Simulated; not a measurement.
Take AlN in the zinc blende structure (space group F-43m, No. 216; a = 4.378 Å) as the base. Axes: x, y, z lie along the cube axes.

Structures relaxed with PBEsol/PAW, no SOC.

Base:

Simulated powder pattern, Cu Kα, λ = 1.54184 Å (kinematic, ideal powder, no thermal factors, no anomalous dispersion; the 14 strongest lines at most, above 2 %, up to 2θ = 90°):

```
2θ (°)  I/Imax (%)    hkl
------  ----------  -----
35.52          100  (111)
41.24           11  (200)
59.75           50  (220)
71.47           33  (311)
75.18          3.5  (222)
89.56          7.3  (400)
```

Modification: tensile biaxial strain of 1.50 % in the plane normal to [001], as in epitaxy on a mismatched substrate; the out-of-plane cell vector and the atoms relax.

After the change:

Simulated powder pattern, Cu Kα, λ = 1.54184 Å (kinematic, ideal powder, no thermal factors, no anomalous dispersion; the 14 strongest lines at most, above 2 %, up to 2θ = 90°):

```csv
2θ (°),I/Imax (%),hkl
35.37,100,(111)
40.61,7.4,(200)
42.00,3.5,(020)
58.78,17,(202)
59.85,32,(220)
70.50,23,(311)
72.44,11,(131)
74.84,3.5,(222)
87.89,5.0,(400)
```

The indices refer to the base's conventional cell, but in the strained pattern the axes are relabelled: the middle index k belongs to the strain normal (z), and h and l belong to the two in-plane axes; one index is shown for lines that coincide. The space group is now I-4m2 (No. 119).

Stability against distortions was not tested. This is not the structure that AlN has at room temperature and ambient pressure.
